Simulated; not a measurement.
zincblende CdS (F-43m) under uniaxial stress along [110]

Cell and atoms are relaxed with PBEsol to each stress (compression positive); bands and masses by PBEsol with spin-orbit coupling, rigid bands (plane waves, PAW). Strains are changes of length against the unloaded cell.

CdS is modelled in the cubic space group F-43m (No. 216), the zinc blende structure, Pearson symbol cF8. Conventional cell: a = 5.824 Å, b = 5.824 Å, c = 5.824 Å, α = 90.00°, β = 90.00°, γ = 90.00°. Cd on 4a sees 4 S at 2.522 Å (tetrahedral). S on 4d sees 4 Cd at 2.522 Å (tetrahedral). (Neighbours: up to the widest gap in distance over summed covalent radii, below 1.35, at either atom; cation-cation and far metal-metal contacts left out.)
(The calculation used a cell of 2 atoms; values per cell refer to that cell.)

```json
[
 {"stress (GPa)": "-2.00", "strain [110] (%)": "4.14", "strain [1−10] (%)": "0.29", "strain [00−1] (%)": "-3.40", "gap (eV)": "0.884", "mean mₑ*": "0.125"},
 {"stress (GPa)": "-1.00", "strain [110] (%)": "2.02", "strain [1−10] (%)": "0.11", "strain [00−1] (%)": "-1.59", "gap (eV)": "0.944", "mean mₑ*": "0.126"},
 {"stress (GPa)": "0", "strain [110] (%)": "0", "strain [1−10] (%)": "0", "strain [00−1] (%)": "0", "gap (eV)": "0.997", "mean mₑ*": "0.127"},
 {"stress (GPa)": "1.00", "strain [110] (%)": "-1.96", "strain [1−10] (%)": "-0.06", "strain [00−1] (%)": "1.46", "gap (eV)": "0.953", "mean mₑ*": "0.128"},
 {"stress (GPa)": "2.00", "strain [110] (%)": "-3.85", "strain [1−10] (%)": "-0.07", "strain [00−1] (%)": "2.79", "gap (eV)": "0.887", "mean mₑ*": "0.127"}
]
```

[110] is the direction of the load. Masses are conductivity masses at 300 K in electron masses, harmonic means over x, y and z.

### Question
From the two loads next to zero, find the Young modulus and the ratio of transverse to axial strain, taking [1−10].

### Answer
Between -1.00 and 1.00 GPa the strain along [110] changes by -3.98 % and that along [1−10] by -0.17 %. The modulus is 2.00/0.0398 = 50 GPa and the ratio of the strains 0.04, so Poisson's ratio, its negative, is -0.04 for this pair of directions (PBEsol, atoms relaxed).

### Question
How fast does the gap move on either side of zero load?

### Answer
Under tension, (0.944 − 0.997) eV over -1.00 GPa = 53 meV/GPa, or about -2.6 eV per unit strain; under compression, (0.953 − 0.997) eV over 1.00 GPa = -44 meV/GPa, or about 2.2 eV per unit strain. The two slopes part by 97 meV/GPa; gaps are resolved to about 0.01 eV, which allows 20 meV/GPa, so they differ, even in sign: the gap has a turning point near zero load.

Masses are those of dilute carriers in rigid bands with one relaxation time, without polarons. Third decimals of gaps are kept for the arithmetic. Every relaxation keeps the zincblende phase (space group Imm2 under this load), so a transition, a distortion that breaks the symmetry or fracture can't show.

CdS (F-43m) is not the form stable at room temperature and pressure; it is a metastable, high-pressure, high- or low-temperature or hypothetical form.
